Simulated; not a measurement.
Structure of molten Ge-Sb-Te (Ge$_{20}$Sb$_{20}$Te$_{50}$) (periodic cell): The frame is taken from the liquid, at a set temperature of 1100 K (mean kinetic temperature of the stretch 1075 K), run with the CHGNet potential and a short-range wall. The volume is set by the preparation, not predicted. It is a model cell: composition and starting density were chosen by hand, and all elements were melted together. Levels lie close to the Fermi energy in this frame, and no moments were tried. The stretch lasted under a few ps.

```xyz
90
Lattice="14.3649 0.0000 0.0000 0.0000 14.3649 0.0000 0.0000 0.0000 14.3649" Properties=species:S:1:pos:R:3 pbc="T T T"
Ge     5.8902     1.3974     2.9732
Ge    12.6396    12.6455     5.5340
Ge     8.0571     3.6406    12.4465
Ge     9.4497     2.7948     5.2213
Ge     1.3741     4.6294     3.6317
Ge     0.9997    11.5641     1.1499
Ge     4.3077     6.2507     4.2750
Ge     1.8947     2.7750     0.6324
Ge     3.2119    11.8856     5.2036
Ge     5.4295    13.8582     1.7118
Ge     1.0866     7.6284    10.5173
Ge     9.9707    12.9336    13.8624
Ge     5.2961     5.2050    12.5139
Ge    10.7041     2.5239    13.9856
Ge     7.7714     6.5894     6.6453
Ge     0.9633     0.9842     3.8721
Ge    12.3332     7.8919     4.4257
Ge     5.2735     7.3875     1.4276
Ge     6.3110     4.0838     2.6063
Ge    13.4756     4.6412     4.5765
Sb     0.8294     3.1524     7.7110
Sb     1.3757     7.8684     7.2988
Sb     3.3681     7.0305    11.6600
Sb    13.1999     8.6573    13.4220
Sb     9.9269    13.1122     2.0146
Sb    11.8964    13.3358     8.1095
Sb    10.0651     1.7616     7.7003
Sb     9.4503     8.7910     1.0321
Sb    10.0381    10.8580     3.6274
Sb    12.0496     1.6079    11.5016
Sb     5.3234     9.1655    11.6841
Sb     8.4879     0.8863     0.0926
Sb     2.9451    13.6134    11.0138
Sb     0.2469     9.9484     8.7684
Sb     6.2922     3.8220     8.8809
Sb     0.7424     7.2788     2.6013
Sb    10.2164     7.2292     6.6258
Sb     9.6802     6.1668    13.4410
Sb     5.8167     0.6572     8.3616
Sb     8.9983    10.4929     6.1751
Te    13.4618     6.4381     8.4821
Te     8.1478     9.9836    11.0789
Te     7.8191     6.3130     2.2050
Te     2.4935     2.2201    12.2607
Te     0.4444    11.2943     4.1584
Te     4.5922     2.5118    14.2432
Te     2.0688    14.2120     1.4082
Te     5.8957    11.6453     5.3375
Te     3.6523     9.7448     7.3012
Te     0.8915    13.0745    12.9092
Te    12.4160     4.3009    12.6273
Te    13.8830     0.7579     9.0650
Te     4.2225    13.1937    13.7837
Te     7.0048     4.5226     5.8432
Te    13.6491     3.4705     2.1029
Te     7.8656    11.0921     1.1913
Te     0.7898     4.1613    10.8187
Te    12.8441     9.7513     2.3367
Te     7.0212     7.1740    12.8701
Te     3.4348     0.0880     6.1018
Te     5.0762     6.4435     9.3911
Te     4.8591    11.4571     9.7729
Te     2.4239     5.3530     6.6221
Te     9.2675     5.1075    10.6430
Te    12.1115     9.6537     6.8052
Te     3.2071     8.6986     3.0050
Te     2.0989    10.4530    10.5236
Te    10.4009     6.4324     3.5070
Te     5.7997     2.2089    11.1541
Te     4.0091     3.0339     4.2261
Te    13.4658     2.2305     5.8248
Te    12.7184     0.3929    13.8478
Te    10.3397     4.6443     7.6914
Te     3.3527     1.7408     8.6810
Te    11.5426    10.8829    13.2586
Te     6.0861     8.2136     5.2064
Te     1.3859    12.8854     7.1368
Te     2.3533     9.6415     0.5215
Te    12.8832    11.6622    10.2910
Te     7.1658     8.9516     8.3975
Te     7.0150     0.8931     5.7846
Te    10.7103    14.2191     5.6396
Te     9.2692     1.5639    10.6724
Te     7.0309    12.7394    13.1469
Te    13.0108    14.2890     3.0099
Te     9.9026     2.6118     2.1049
Te    12.4857     7.5590    10.8567
Te     0.1692     5.9594     0.1189
Te     9.8657    11.3022     9.0723
Te     3.3640     5.6598     0.2124
```

All values below come from PBE-D3(BJ), scalar-relativistic without spin-orbit coupling, PAW (unnamed code default set, large-core Te) (plane waves to 420 eV). Sampling: the zone centre alone; Fermi-Dirac width 0.1 eV; no spin polarisation. One k-point is coarse where levels lie close to the Fermi energy, as here: forces can move by some tenths of an eV/Å on a denser mesh.

What static pressure (without the ions' kinetic part) does the frame have on this sampling and cutoff?

0.72 GPa

Which atoms bear the largest forces, and how large is the r.m.s. force component?

Te54 (3.56 eV/Å along [-0.32, -0.84, -0.43]), Ge15 (2.99 eV/Å along [-0.15, 0.93, 0.34]), Te82 (2.80 eV/Å along [-0.80, 0.40, -0.44]), Te67 (2.49 eV/Å along [0.54, 0.10, 0.84]), Ge6 (2.32 eV/Å along [-0.74, 0.62, 0.26]), Sb34 (2.28 eV/Å along [-0.77, 0.47, -0.43]), Te78 (2.28 eV/Å along [0.55, -0.44, -0.71]), Ge2 (2.23 eV/Å along [0.66, -0.74, -0.15]). The r.m.s. component is 0.68 eV/Å.
